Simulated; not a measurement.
Consider the following.

```
TaN
1.0
    0.00000     2.20825     2.19632
    2.20825     0.00000     2.19632
    2.20825     2.20825     0.00000
N Ta
1 1
Cartesian
  0.00000   0.00000   0.00000
  2.20825   2.20825   2.19632
```

No spin polarisation.

Calculations: PBE, PAW, 420 eV (without spin-orbit coupling), earlier PAW set. k-mesh 23×23×23 (Γ-centred); smearing 0.1 eV (Fermi–Dirac).

Q: Predict the space group.

A: I4/mmm (No. 139).

Q: What is the computed pressure (mean of the normal stresses, compression positive)?

A: 1.8 GPa.

The cells carry an imposed strain or load. Stability against distortions was not tested. The final runs are not spin-polarised. The cell was made from TaN in the rock salt structure (space group Fm-3m, No. 225) by this change: uniaxial strain ε_zz = −0.54 %. This is not the structure that TaN has at room temperature and ambient pressure.
